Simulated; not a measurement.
By hand: energy of configuration A over configuration B

We look at the energy of configuration A over configuration B. The value is E(A) − E(B).

A: a slab of Al (fcc, Fm-3m) cut along (111), 82 atoms, hexagonal cell of 11.26 Å (109.9 Å²), symmetry P3m1, 11.4 Å thick under 17 Å of vacuum, in-plane vectors held at the crystal's; planes from bottom to top: Al16 × 5 | O × 2, its two faces unlike (dipole correction applied); added, foreign or displaced atoms, above the top plane: O2 bound through O to 3 Al at 1.88 Å; spin state with PBE: run without spin.

B: a slab of Al (fcc, Fm-3m) cut along (111), 82 atoms, hexagonal cell of 11.26 Å (109.9 Å²), symmetry Cm, 10.1 Å thick under 18 Å of vacuum, in-plane vectors held at the crystal's; planes from bottom to top: Al16 × 5 | O2; added, foreign or displaced atoms, above the top plane: two times O bound to 3 Al at 1.84–1.87 Å; spin state with PBE: run without spin.

The program with PAW potentials; structures come from PBE+D3(BJ) relaxations, nuclei static, no net charge. The program runs with its PAW set soft_1. Other levels take these structures. The lattices are those relaxed with PBE+D3(BJ), so at other levels the solids can be strained, which adds to the spread. Larger cells are relaxed from a start prepared with the learned potential CHGNet, on a coarser mesh till forces fall under 0.03 eV/Å, which some starts already meet. Cell A has symmetry P3m1 and got no random move, so less symmetric positions, which may lie lower, weren't tried. Cell B has symmetry Cm and got no random move, so less symmetric positions, which may lie lower, weren't tried.

Total energies of the cells in eV, at zero smearing width. They compare only within one column; the weights balance every element.

```tsv
cell	atoms	weight	r2SCAN+D4	RPBE
A: Al(111) slab with O2	82	+1	-44361.57637	-44359.69221
B: Al(111) slab with 2 O	82	−1	-44368.48443	-44366.01022
```

r2SCAN+D4: (-44361.57637) − (-44368.48443) = 6.908 eV.

RPBE: (-44359.69221) − (-44366.01022) = 6.318 eV.
